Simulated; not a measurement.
## Effective masses and thermopower of GaSb under load (space group Imm2)

Here is the system:

```
GaSb
1.0
   -0.01765     3.03988     3.07009
    3.03988    -0.01765     3.07009
    3.02223     3.02223     0.00000
Ga Sb
1 1
Direct
  0.99912   0.99912   0.00088
  0.25088   0.25088   0.24912
```

Level of theory: r2SCAN with spin-orbit coupling, rigid bands (plane waves, PAW). Condition of this run: uniaxial stress along [110] of 0.9 GPa (compression positive) (the target of the relaxation). Cell: cell and atoms relaxed with PBEsol, then loaded as said.

- band gap: 0.28 eV
- hole conductivity mass (300 K, dilute): 0.189 (x), 0.189 (y), 0.28 (z) mₑ, from the diagonal of the conductivity tensor along the Cartesian axes. These x and y aren't principal axes: the tensor has a large xy part, and holes are much lighter along the stress axis [110] than along [1-10]
- effective density of states N_v (300 K): 2.3e18 cm⁻³
- density-of-states mass, holes: 0.20 mₑ
- Seebeck coefficient, p-type 1e19 cm⁻³, 300 K: 176 μV/K

Rigid bands; masses and Seebeck coefficients take one relaxation time τ for all states and one kind of carrier; polarons and phonon drag are left out. Geometry: cell and atoms relaxed with PBEsol.
